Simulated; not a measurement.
**Band gap (eV) in related cells**

Cell B: GaAs (zinc blende, F-43m), 2 atoms in the cell, k-point mesh 10×10×10 on the run's own vectors. Conventional cell: a = 5.7464 Å, b = 5.7464 Å, c = 5.7464 Å, α = 90.00°, β = 90.00°, γ = 90.00°.

Cell C: CdTe (zinc blende, F-43m), 2 atoms in the cell, k-point mesh 10×10×10 on the run's own vectors. Conventional cell: a = b = c = 6.6193 Å, α = β = γ = 90.00°.

Cell D: In2O3 (bixbyite, Ia-3), 40 atoms in the cell, k-point mesh 5×5×5 on the run's own vectors. Conventional cell: a = b = c = 10.2861 Å, α = β = γ = 90.00°.

Cell E: ZnO (wurtzite, P6₃mc), 4 atoms in the cell, k-point mesh 12×12×8 on the run's own vectors. Conventional cell: a = b = 3.2794 Å, c = 5.2936 Å, α = β = 90.00°, γ = 120.00°.

Cell F: GaN (wurtzite, P6₃mc), 4 atoms in the cell, k-point mesh 12×12×8 on the run's own vectors. Conventional cell: a = b = 3.218 Å, c = 5.243 Å, α = β = 90.00°, γ = 120.00°.

Cell G: SnO2 (rutile, P4₂/mnm), 6 atoms in the cell, k-point mesh 10×8×8 on the run's own vectors. Conventional cell: a = 4.8272 Å, b = 4.8272 Å, c = 3.2382 Å, α = 90.00°, β = 90.00°, γ = 90.00°.

Computed with an electronic-structure code (plane waves, PAW), the program's default PAW set, cutoff 500 eV. The structures are at rest with PBE; other levels are single points on them. Neutral cells; Fermi-Dirac smearing of at most 0.05 eV in the solids, energies taken to zero width. The lattices are those relaxed with PBE, so at other levels the solids can be strained. Larger cells are relaxed from a start prepared with the learned potential CHGNet, on a coarser mesh till forces fall under 0.03 eV/Å, which some starts already meet. No structure search was made; lower ones may exist. The runs are scalar-relativistic, without spin-orbit coupling. A dispersion term ran beside these levels; it doesn't touch the electrons. Gaps are highest filled to lowest empty Kohn-Sham level on the run's k-point mesh, states of defects and surfaces included; edges off the mesh make the true gap smaller, and under 0.08 eV counts as none; a gap is called direct where the least direct separation is within 0.02 eV of it.

| system | r2SCAN |
|---|---|
| B | 0.63 (direct) |
| C | 1.08 (direct) |
| D | 1.44 |
| E | 1.17 (direct) |
| F | 2.12 (direct) |
| G | 1.33 (direct) |

With r2SCAN the value is lowest for B and highest for F.

The program is a quantum-chemistry and plane-wave code.
